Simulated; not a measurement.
**Input and output of a self-consistent single point for In3Co (P4_2/mnm, 16 atoms in the cell) (unnamed code)**

Method of the run: LDA (PW92), default PAW files made with PBE (plane waves; the unnamed code).

Input as run:

Unnamed-code input:
```yaml
crystal:
  lattice:
    - [6.834300, 0.000000, 0.000000]
    - [0.000000, 6.834300, 0.000000]
    - [0.000000, 0.000000, 7.092200]
  atoms:
    - { symbol: In, position: [0.000000, 0.500000, 0.000000] }
    - { symbol: In, position: [0.000000, 0.500000, 0.500000] }
    - { symbol: In, position: [0.500000, 0.000000, 0.500000] }
    - { symbol: In, position: [0.500000, 0.000000, 0.000000] }
    - { symbol: Co, position: [0.349990, 0.349990, 0.000000], spin: 3.0 }
    - { symbol: Co, position: [0.150010, 0.849990, 0.500000], spin: 3.0 }
    - { symbol: Co, position: [0.650010, 0.650010, 0.000000], spin: 3.0 }
    - { symbol: Co, position: [0.849990, 0.150010, 0.500000], spin: 3.0 }
    - { symbol: In, position: [0.154590, 0.154590, 0.255140] }
    - { symbol: In, position: [0.345410, 0.654590, 0.755140] }
    - { symbol: In, position: [0.845410, 0.845410, 0.255140] }
    - { symbol: In, position: [0.654590, 0.345410, 0.755140] }
    - { symbol: In, position: [0.654590, 0.345410, 0.244860] }
    - { symbol: In, position: [0.845410, 0.845410, 0.744860] }
    - { symbol: In, position: [0.345410, 0.654590, 0.244860] }
    - { symbol: In, position: [0.154590, 0.154590, 0.744860] }
basis:
  ecutwfc: 30.9 Ry
kpoints:
  mp_grid:
    grid: [4, 4, 3]
    shift: [0.5, 0.5, 0.5]
hamiltonian:
  xc: lda
  pseudopotentials:
    kind: paw
magnetization:
  spin_polarized: true
scf:
  occupations:
    method: gaussian
    width: 0.0147 Ry
output:
  forces: true
  eigenvalues: true
  stress: true
```

Output (repeated stretches shortened):

```
WARN dft: RAYON_NUM_THREADS=1 ignored (pool sized by the plan → 1); use --threads N
Pseudopotentials: kind: paw
Pseudopotential: In, paw, valence charge 13
Pseudopotential: Co, paw, valence charge 17
Crystal: 16 atoms, lattice volume = 331.260 Å³
Basis set: ecut = 420.4159175005146 eV, 6515 PW (Γ)
Bands: 142, of which v1, the nominal top of the filled ones, is band 112 counted from 1 (111 counted from 0)
Symmetry: 16 space group operations
Space group: P42/mnm (ITA 136), of the structure as read, at distance tolerance 6.9e-5 Å
Magnetic group: BNS 136.495 (UNI 1155), of the structure as read, at distance tolerance 6.9e-5 Å
k-points: 6 of 48
PAW frozen core: In, regenerated for the run's functional, and the local potential with it
PAW frozen core: Co, regenerated for the run's functional, and the local potential with it
Initial density: superposition of atomic densities (chi_scale 0.1, normalization cell)
Starting moments: Σ|m| = 12 μB on 4 of 16 sites
Initial wavefunctions: pseudopotential atomic-orbital guess
Eigensolver: davidson
Functional: x = slater, c = lda
SCF iter   1: F=—  HF=-85736.088957 eV  |F-HF|=—  |Δ(HF+E_count)|=         —  Δρ=1.29e-1 (↑1.09e-1 ↓1.29e-1)  dr2=1.49e1  dr2_m=4.19e1  M=1.832 μB ∫|m|=2.902 μB  β_m=0.30  ethr=3.10e-3  ⟨swp⟩=7.0  Hψ=7515  notcnv=0
Mixer restart at iter 1: flushing history
all-band conjugate gradients solve this SCF's bands
preconditioner: auto → Kerker (q_TF=auto, 2.556 Å⁻¹)
spin=Collinear: Kerker preconditioning applied to the charge; magnetization (m = ρ↑ − ρ↓) channel mixes plain (no charge-response kernel on spin).
SCF iter   2: F=—  HF=-85737.870527 eV  |F-HF|=—  |Δ(HF+E_count)|=    1.78e0  Δρ=1.03e-1 (↑8.45e-2 ↓1.03e-1)  dr2=1.19e1  dr2_m=2.60e1  M=1.191 μB ∫|m|=2.108 μB  β_m=0.59  ethr=3.10e-3  ⟨swp⟩=2.0  Hψ=2108  notcnv=0  defer=219
   [... lines left out ...]
SCF iter  12: F=—  HF=-85738.284556 eV  |F-HF|=—  |Δ(HF+E_count)|=   6.69e-7  Δρ=8.83e-6 (↑8.83e-6 ↓7.29e-6)  dr2=8.15e-7  dr2_m=1.93e-9  M=0.000 μB ∫|m|=0.000 μB  β_m=0.96  ethr=7.49e-9  ⟨swp⟩=2.0  Hψ=1972  notcnv=0  defer=225
SCF iter  13: F=—  HF=-85738.284556 eV  |F-HF|=—  |Δ(HF+E_count)|=   5.92e-8  Δρ=7.19e-6 (↑7.19e-6 ↓6.42e-6)  dr2=5.31e-7  dr2_m=4.63e-10  M=0.000 μB ∫|m|=0.000 μB  β_m=0.84  ethr=3.64e-10  ⟨swp⟩=1.0  Hψ=1704  notcnv=0  defer=225
SCF iter  14: F=—  HF=-85738.284556 eV  |F-HF|=—  |Δ(HF+E_count)|=   9.60e-9  Δρ=1.82e-6 (↑1.47e-6 ↓1.82e-6)  dr2=2.20e-8  dr2_m=1.02e-10  M=0.000 μB ∫|m|=0.000 μB  β_m=0.75  ethr=2.37e-10  ⟨swp⟩=2.0  Hψ=1980  notcnv=0  defer=225
SCF iter  15: F=-85738.284556 eV  HF=-85738.284556 eV  |F-HF|=5.05e-8  |Δ(HF+E_count)|=   1.38e-9  Δρ=2.33e-6 (↑2.25e-6 ↓2.33e-6)  dr2=5.71e-8  dr2_m=4.54e-12  M=0.000 μB ∫|m|=0.000 μB  ethr=9.83e-12  ⟨swp⟩=9.2  Hψ=6678  notcnv=0
SCF 1 converged in 15 iterations: F = -85738.284556 eV  dr2 = 5.71e-8
WARN: the starting moments were not kept: the SCF closed with an absolute magnetisation of 5.6e-6 μB, where they sum to 12 μB in size (4 sites) …
SCF converged after 15 iterations
Magnetization: 0.0000 μB (112.0000 up, 112.0000 down)
Absolute magnetization: 0.0000 μB (∫|ρ↑−ρ↓|, with the PAW one-centre terms)
Spin contamination: 0.0000 ħ² per cell (⟨S²⟩ above its minimum at these occupations)
Per-site moments (μB) at R_I (Å): [(-2.9017779279823897e-8, 1.0734850553275874), (-2.9017779161920457e-8, 1.0734850553275872), (-2.9017779158386143e-8, 1.0734850553275872), (-2.9017779160078902e-8, 1.0734850553275874), (8.976322792322161e-7, [...]
Free energy (F): -85738.284556 eV
Harris-Foulkes:  -85738.284556 eV  (|F-HF|=5.05e-8)
Internal energy: -85738.183493 eV  (E = F + TS)
E sigma→0 (E₀):  -85738.234024 eV
Entropy (-TS):   -0.101063 eV (-6.316 meV/atom)
Fermi energy:    12.028032 eV
--- Per-component energies (eV) ---
  E_band       = -1411.326545
  E_kinetic    = 4747.147637
  E_local      = -29283.231922  (includes V_loc(G=0)·N_el)
  E_nonlocal   = 6294.805063
  E_hartree    = 12237.209718
  E_xc         = -3197.471654
  E_vxc        = -2036.996212  (∫ρ·V_xc dr)
  E_paw        = -53999.490797  (= ΣΔE_a)
  E_vpaw       = -5607.431710  (= ΣTr[D̂ρ^β])
  E_aug_tail   = 0.000386  (compensation charges beyond the density's cutoff)
  E_ewald      = -22542.239363
  E_core_change = 5.087439  (= ΣΔE_core)
  E_smearing   = -0.101063  (= −TS)
  E_closure    = -0.000000  (closes the sum)
   [... lines left out ...]
--- Stress (GPa, compression-positive) ---
       -5.886826       0.000000       0.000000
        0.000000      -5.886826       0.000000
        0.000000       0.000000      -4.937437
  P = ⅓ Tr σ = -5.5704 GPa (-55.704 kbar)
  The stress holds the Pulay correction. Without it, at fixed plane waves, as pw.x and ABINIT print it: P = -5.6233 GPa
--- Band table (eV; the first three rows and the last of 12) ---
  k-point 0 ↑: bands = ["-81.7017", "-81.7017", "-81.7005", "-81.7005", "-45.5015", "-45.5015", "-45.5003", "-45.5003", "-45.4053", "-45.4051", "-45.3954", "-45.3952", "-45.3938", "-45.3938", "-45.3882", "-45.3882", "-2.9050", "-2.9041", "-2.8885", [...]
  k-point 1 ↑: bands = ["-81.7017", "-81.7017", "-81.7005", "-81.7005", "-45.5015", "-45.5015", "-45.5003", "-45.5003", "-45.4052", "-45.4052", "-45.3953", "-45.3953", "-45.3938", "-45.3938", "-45.3882", "-45.3882", "-2.8795", "-2.8785", "-2.8621", [...]
  k-point 2 ↑: bands = ["-81.7017", "-81.7017", "-81.7005", "-81.7005", "-45.5017", "-45.5016", "-45.5002", "-45.5002", "-45.4052", "-45.4051", "-45.3954", "-45.3953", "-45.3938", "-45.3938", "-45.3882", "-45.3882", "-2.8869", "-2.8755", "-2.8657", [...]
  k-point 5 ↓: bands = ["-81.7017", "-81.7017", "-81.7005", "-81.7005", "-45.5018", "-45.5018", "-45.5001", "-45.5000", "-45.4052", "-45.4052", "-45.3953", "-45.3953", "-45.3938", "-45.3938", "-45.3882", "-45.3882", "-2.8627", "-2.8609", "-2.8550", [...]
```

The run converged in 15 iterations.

The starting cell comes from a database of published, mostly measured structures (it also holds non-ambient and calculated ones), without a prior relaxation at this level. The starting moments vanished: the run ended non-magnetic, which need not be the lowest state. The program warned that a starting moment was not kept. With a pressure of about -6 GPa the cell is away from its equilibrium volume at this level. The unnamed code's pressure includes its estimate of the finite-basis (Pulay) stress.

Cost on one core of a shared machine: roughly 30 s.
